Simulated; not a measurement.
Base system: BN (space group R3m, No. 160; a cell from a computed database, its experimental status unchecked; layered, stacked along the Cartesian z axis).

```xyz
2
Lattice="1.2501 0.7218 3.2523 -1.2501 0.7218 3.2523 0.0000 -1.4435 3.2523" Properties=species:S:1:pos:R:3 pbc="T T T"
B      0.0000     0.0000     9.7540
N      0.0000     0.0000     3.2465
```

Cartesian axes are those of the cell as printed.

Method: plane-wave PAW DFT at the r2SCAN+rVV10 level (unnamed code 500 eV), no spin-orbit coupling.

Perturbation: tensor shear ε_yz = −1.79 % (engineering shear γ = -0.0358), atoms relaxed at fixed cell.

How does this affect the energy relative to the base?

The energy stays essentially unchanged.

How does this affect the stress?

The stress (xx, yy, zz, yz, xz, xy; compression positive) amounts to (0.12, -0.30, 0.05, 0.21, 0.00, 0.00) GPa.

The cells carry an imposed strain or load. Whether these cells are dynamically stable was not tested.
